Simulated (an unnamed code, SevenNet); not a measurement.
For cubic perovskite RbZnF3, the machine-learned potential SevenNet-l3i5 (trained on PBE and PBE+U data) gives:

```
Item                   Value
------------------  --------
lattice constant a   4.185 Å
bulk modulus        69.1 GPa
```

What does PBE0 in the unnamed code (PAW) give for the same quantities?


- lattice constant a: 4.135 Å (shrinks by 1.2 %)
- bulk modulus: 76.0 GPa (rises by 10.0 %)

For comparison: lattice constant a 4.122 Å (measured, temperature not stated, not corrected to a static lattice; as tabulated in Moreira and Dias (2007), arXiv:cond-mat/0703451).

Changes are worked out from the printed values.

Unless a cell is named, each level is at its own relaxed cell (SevenNet-l3i5 14.66, PBE0 14.14 Å³/atom).

Caveats: the relaxation could not lower the start's symmetry, so the cell can be a saddle point above a distorted one (SevenNet-l3i5, PBE0). The unnamed code's density-functional and Hartree–Fock values are scalar-relativistic unless marked +SOC, with PAW data made under PBE.

The unnamed code is a quantum-chemistry and plane-wave program.
